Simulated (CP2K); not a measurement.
**CP2K run on a (001) slab of LiCl (cut from a parent of space group no. 225; 4 atoms in the cell): self-consistent single point**

Method of the run: PBEsol, GPW, DZVP-MOLOPT-SR-GTH basis, GTH-PBE potentials (GTH_POTENTIALS) (CP2K).

Input:

```
&GLOBAL
  PROJECT bulk
  RUN_TYPE ENERGY_FORCE
  PRINT_LEVEL MEDIUM
&END GLOBAL
&FORCE_EVAL
  METHOD Quickstep
  STRESS_TENSOR ANALYTICAL
  &DFT
    BASIS_SET_FILE_NAME BASIS_MOLOPT
    POTENTIAL_FILE_NAME GTH_POTENTIALS
    &QS
      METHOD GPW
      EPS_DEFAULT 1E-10
    &END QS
    &MGRID
      CUTOFF 400
      REL_CUTOFF 50
      NGRIDS 5
    &END MGRID
    &SCF
      SCF_GUESS ATOMIC
      EPS_SCF 1E-6
      MAX_SCF 100
      ADDED_MOS 5
      &DIAGONALIZATION
        ALGORITHM STANDARD
      &END DIAGONALIZATION
      &MIXING
        METHOD BROYDEN_MIXING
        ALPHA 0.3
        NBUFFER 10
        BETA 1.5
      &END MIXING
      &SMEAR ON
        METHOD FERMI_DIRAC
        ELECTRONIC_TEMPERATURE [K] 580.23
      &END SMEAR
    &END SCF
    &KPOINTS
      SCHEME MONKHORST-PACK 4 4 1
      GAMMA_CENTERED T
    &END KPOINTS
    &XC
      &XC_FUNCTIONAL
        &PBE
          PARAMETRIZATION PBESOL
        &END PBE
      &END XC_FUNCTIONAL
    &END XC
    &PRINT
      &MO
        EIGENVALUES T
        OCCUPATION_NUMBERS T
        NDIGITS 8
        FILENAME mo
        &EACH
          QS_SCF 0
        &END EACH
        ADD_LAST NUMERIC
      &END MO
      &MULLIKEN ON
      &END MULLIKEN
    &END PRINT
  &END DFT
  &SUBSYS
    &CELL
      A 3.64543200 0.00000000 0.00000000
      B -3.64543200 3.64543200 0.00000000
      C 0.00000000 0.00000000 16.57769300
      PERIODIC XYZ
    &END CELL
    &COORD
      SCALED
      Cl       0.00000000     0.50000000     0.57774600
      Cl       0.00000000     0.00000000     0.42225400
      Li       0.00000000     0.00000000     0.57774600
      Li       0.00000000     0.50000000     0.42225400
    &END COORD
    &KIND Cl
      BASIS_SET DZVP-MOLOPT-SR-GTH-q7
      POTENTIAL GTH-PBE-q7
    &END KIND
    &KIND Li
      BASIS_SET DZVP-MOLOPT-SR-GTH-q3
      POTENTIAL GTH-PBE-q3
    &END KIND
  &END SUBSYS
  &PRINT
    &FORCES ON
    &END FORCES
    &STRESS_TENSOR ON
    &END STRESS_TENSOR
  &END PRINT
&END FORCE_EVAL
```

Output (repeated stretches shortened):

```
 GLOBAL| Method name                                                        CP2K
 GLOBAL| Project name                                                       bulk
 GLOBAL| Run type                                                   ENERGY_FORCE

 CELL| Volume [angstrom^3]:                                           220.303855
 CELL| Vector a [angstrom]:       3.645     0.000     0.000   |a| =     3.645432
 CELL| Vector b [angstrom]:      -3.645     3.645     0.000   |b| =     5.155419
 CELL| Vector c [angstrom]:       0.000     0.000    16.578   |c| =    16.577693
 CELL| Angle (b,c), alpha [degree]:                                    90.000000
 CELL| Angle (a,c), beta  [degree]:                                    90.000000
 CELL| Angle (a,b), gamma [degree]:                                   135.000000
 CELL| Numerically orthorhombic:                                              NO
 CELL| Periodicity                                                           XYZ

 DFT| Spin restricted Kohn-Sham (RKS) calculation                            RKS
 DFT| Multiplicity                                                             1
 DFT| Number of spin states                                                    1
 DFT| Charge                                                                   0
 DFT| XC density smoothing                                                  NONE
 DFT| XC derivatives                                                          PW

 QS| Method:                                                                 GPW
 QS| Density plane wave grid type                        NON-SPHERICAL FULLSPACE
 QS| Number of grid levels:                                                    5
 QS| Density cutoff [a.u.]:                                                200.0
 QS| Multi grid cutoff [a.u.]: 1) grid level                               200.0
   [... lines left out ...]
 BRILLOUIN| Wavefunction type                                            COMPLEX
 BRILLOUIN| List of Kpoints [2 Pi/Bohr]                                       10
 BRILLOUIN| Number           Weight            X              Y              Z
 BRILLOUIN|     1           0.12500       -0.25000       -0.25000        0.00000
 BRILLOUIN|     2           0.12500       -0.25000        0.00000        0.00000
 BRILLOUIN|     3           0.12500       -0.25000        0.25000        0.00000
   [... 7 lines left out ...]
 *******************************************************************************

 Extrapolation method: initial_guess

 Re-scaling the density matrix to get the right number of electrons
                  # Electrons              Trace(P)               Scaling factor
                           20                20.000                        1.000

 Number of electrons:                                                         20
 Number of occupied orbitals:                                                 10
 Number of molecular orbitals:                                                15

 Number of orbital functions:                                                 38
 Number of independent orbital functions:                                     38
 SCF WAVEFUNCTION OPTIMIZATION

  Step     Update method      Time    Convergence         Total energy    Change
     1 NoMix/Diag. 0.30E+00      -     1.91343514       -44.8786179124 -4.49E+01
     2 Broy./Diag. 0.30E+00      -     0.01324654       -44.2049515426  6.74E-01
     3 Broy./Diag. 0.30E+00      -     0.04625268       -44.5376907997 -3.33E-01
     4 Broy./Diag. 0.30E+00      -     0.00379683       -44.8907375171 -3.53E-01
     5 Broy./Diag. 0.30E+00      -     0.00422797       -44.9092701338 -1.85E-02
     6 Broy./Diag. 0.30E+00      -     0.00242953       -44.9187197517 -9.45E-03
     7 Broy./Diag. 0.30E+00      -     0.00308491       -44.8967469343  2.20E-02
   [... 18 lines left out ...]
    26 Broy./Diag. 0.30E+00      -     0.00000403       -44.9336432628 -1.10E-05
    27 Broy./Diag. 0.30E+00      -     0.00000741       -44.9336474069 -4.14E-06
    28 Broy./Diag. 0.30E+00      -     0.00000411       -44.9336413705  6.04E-06
    29 Broy./Diag. 0.30E+00      -     0.00000147       -44.9336407561  6.14E-07
    30 Broy./Diag. 0.30E+00      -     0.00000057       -44.9336387353  2.02E-06
  *** SCF run converged in    30 steps ***

  Electronic density on regular grids:        -19.9999999995        0.0000000005
  Core density on regular grids:               19.9999999977       -0.0000000023
  Total charge density on r-space grids:       -0.0000000018
  Total charge density g-space grids:          -0.0000000018

  Overlap energy of the core charge distribution:               0.00000000000000
  Self energy of the core charge distribution:                -80.12180122455638
  Core Hamiltonian energy:                                     16.10580166885379
  Hartree energy:                                              28.44567099791446
  Exchange-correlation energy:                                 -9.36331017752477
  Electronic entropic energy:                                  -0.00000000000000
  Fermi energy:                                                -0.06673277413719

  Total energy:                                               -44.93363873531290
  Total energy (extrapolated to T->0):                        -44.93363873531290

                     Mulliken Population Analysis

 #  Atom  Element  Kind  Atomic population                           Net charge
       1     Cl       1          7.516005                             -0.516005
       2     Cl       1          7.516005                             -0.516005
       3     Li       2          2.483995                              0.516005
       4     Li       2          2.483995                              0.516005
 # Total charge                             20.000000                 -0.000000

 ENERGY| Total FORCE_EVAL ( QS ) energy [hartree]            -44.933636338181195

 FORCES| Atomic forces [hartree/bohr]
 FORCES|   Atom     x               y               z               |f|
 FORCES|      1 -4.31595743E-15  4.44115958E-15  2.61750346E-03   2.61750346E-03
 FORCES|      2  3.73552148E-16  6.05426414E-15 -2.61750346E-03   2.61750346E-03
 FORCES|      3 -1.22302639E-14  6.48494018E-15 -6.79934423E-03   6.79934423E-03
 FORCES|      4  1.24687152E-14 -7.49732642E-15  6.79934423E-03   6.79934423E-03
 FORCES| Sum    -3.70395401E-15  9.48303749E-15 -4.27696073E-15
 FORCES| Total atomic force                                       1.10426296E-14

 STRESS| Analytical stress tensor [bar]
 STRESS|                        x                   y                   z
 STRESS|      x       -1.11400357891E+04  -4.97807190475E+00  -1.98210602255E-08
 STRESS|      y       -4.97807190475E+00  -1.11445584417E+04  -2.93757237121E-09
 STRESS|      z       -1.98210602255E-08  -2.93757237121E-09  -4.08729929448E+03
 STRESS| 1/3 Trace                                            -8.79063117509E+03
```

The run converged in 30 iterations.

The starting cell has typed, rounded lattice constants, without a prior relaxation at this level. The slab is cut from that crystal, and its faces are unrelaxed. Its lattice was rescaled by up to half a per cent. Spin polarisation is off, though cut faces can carry moments; a gap of a slab can lie between surface states. Values carry the incompleteness of an atom-centred basis. The potentials were made for another functional than the one used.

Cost on one core of a shared machine: roughly 40 s.
